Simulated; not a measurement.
What electrons 1.0×10^21 cm⁻³ does to CdS

Start from CdS in the wurtzite structure (space group P6_3mc, No. 186; a = 4.1962 Å, c = 6.8295 Å).

The change: 0.104 electrons added to each cell, a density of 1.0×10^21 cm⁻³, with a uniform compensating background at fixed cell and a 300 K Fermi–Dirac width.

Level of theory: PBE/PAW, no SOC. Γ-centred 16×16×9 mesh, Fermi–Dirac width 0.0259 eV.

The gap between the host's bands drops by 0.03 eV, from 1.11 eV to 1.08 eV and the gap character stays direct at Γ. The Fermi level relative to the doped band's edge (positive inside the band; to 0.05 eV) comes out as +1.25 eV.

Carriers are added with a uniform compensating background; total energy and stress of such cells depend on the potential's zero and are not compared. Relaxations can't break the symmetry they start with, and stability was not tested.
